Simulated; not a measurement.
```yaml
crystal:
  lattice:
    - [-0.00123, -4.09744, -4.09744]
    - [0.00000, -4.08654, 4.08654]
    - [-8.12307, -0.00124, -0.00124]
  atoms:
    - { symbol: Si, position: [0.25000, 0.50632, 0.37500] }
    - { symbol: Ti, position: [0.75000, 0.99613, 0.87500] }
    - { symbol: Ti, position: [0.75000, 0.50343, 0.37500] }
    - { symbol: Si, position: [0.25000, 0.99209, 0.87500] }
    - { symbol: Ti, position: [0.00091, 0.24172, 0.13093] }
    - { symbol: Si, position: [0.49093, 0.75273, 0.61702] }
    - { symbol: Si, position: [0.00907, 0.75273, 0.13298] }
    - { symbol: Ti, position: [0.49909, 0.24172, 0.61907] }
    - { symbol: Ti, position: [0.49556, 0.50370, 0.00138] }
    - { symbol: Si, position: [0.00528, 0.99527, 0.49940] }
    - { symbol: Ti, position: [0.00444, 0.50370, 0.74862] }
    - { symbol: Si, position: [0.49472, 0.99527, 0.25060] }
    - { symbol: N, position: [0.01600, 0.22291, 0.87943] }
    - { symbol: N, position: [0.48769, 0.74749, 0.38428] }
    - { symbol: N, position: [0.77922, 0.51829, 0.12833] }
    - { symbol: N, position: [0.25134, 0.98807, 0.63472] }
    - { symbol: N, position: [0.26760, 0.51609, 0.60073] }
    - { symbol: N, position: [0.75560, 0.99222, 0.13096] }
    - { symbol: N, position: [0.48400, 0.22291, 0.87057] }
    - { symbol: N, position: [0.01231, 0.74749, 0.36572] }
    - { symbol: N, position: [0.01677, 0.76401, 0.89967] }
    - { symbol: N, position: [0.48938, 0.25853, 0.36772] }
    - { symbol: N, position: [0.23240, 0.51609, 0.14927] }
    - { symbol: N, position: [0.74440, 0.99222, 0.61904] }
    - { symbol: N, position: [0.72078, 0.51829, 0.62167] }
    - { symbol: N, position: [0.24866, 0.98807, 0.11528] }
    - { symbol: N, position: [0.48323, 0.76401, 0.85033] }
    - { symbol: N, position: [0.01062, 0.25853, 0.38228] }
```

Methods: PBE (plane waves to 420 eV, PAW); HSE06 (plane waves to 420 eV, PAW). Geometries and values that name no level are of the first. Spin–orbit coupling is left out; the runs are not spin-polarised; PBE gaps are too small against experiment. Its k-point mesh 4×4×3, Fermi–Dirac width 0.01 eV. HSE06 ran on meshes of its own (3×3×2); its edges and gaps are taken over the mesh and over extra points off it, mostly where PBE has its edges.

Give the composition and order of this alloy cell, and its volume, bond lengths and gap.

A 28-atom cell of (Si,Ti)3N4 started in the spinel nitride structure, site fractions Si 0.500, Ti 0.500, short-range order -0.33 in the first shell of the mixed sites (0 is random, a negative value favours unlike neighbours), space group P2 at the end.
* **volume per atom**: 9.72 Å³
* **N–Si bonds**: 1.892 Å on average, from 1.795 to 2.018 (32)
* **N–Ti bonds**: 2.025 Å on average, from 1.941 to 2.082 (32)
* **structure type after relaxation**: still spinel, with Si and Ti each on both fourfold and sixfold sites
* **PBE gap over the mesh and a search of the zone**: 1.25 eV
* **HSE06 gap (3×3×2 mesh)**: 2.45 eV
